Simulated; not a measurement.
**SnTe, response to strain**

Base system: SnTe in the rock salt structure (space group Fm-3m, No. 225; a = 6.409 Å). Axes: x, y, z lie along the cube axes.

Strains are applied to the cell and any free atomic positions relax.

Level of theory: Kohn–Sham DFT with the PBE functional, run with PAW and 420 eV plane waves, no spin-orbit coupling, earlier PAW set.

Task: Only one of these has no band gap. Which?
A) uniaxial strain ε_yy = +3.70 %
B) isotropic strain +5.85 %
C) strain tensor (xx, yy, zz, yz, xz, xy) = (+0.75, +1.48, +0.23, −1.38, +0.30, −0.04) %
D) isotropic strain +1.05 %

Result: C, strain tensor (xx, yy, zz, yz, xz, xy) = (+0.75, +1.48, +0.23, −1.38, +0.30, −0.04) %. Computed: isotropic strain +5.85 %: 0.44 eV; strain tensor (xx, yy, zz, yz, xz, xy) = (+0.75, +1.48, +0.23, −1.38, +0.30, −0.04) %: zero; uniaxial strain ε_yy = +3.70 %: 0.09 eV; isotropic strain +1.05 %: 0.14 eV

Spin-orbit coupling, missing from the scalar runs, can matter with Te. No phonon test of stability was made. All final runs are without spin polarisation. The zero or small gap of SnTe can change with the level of theory.
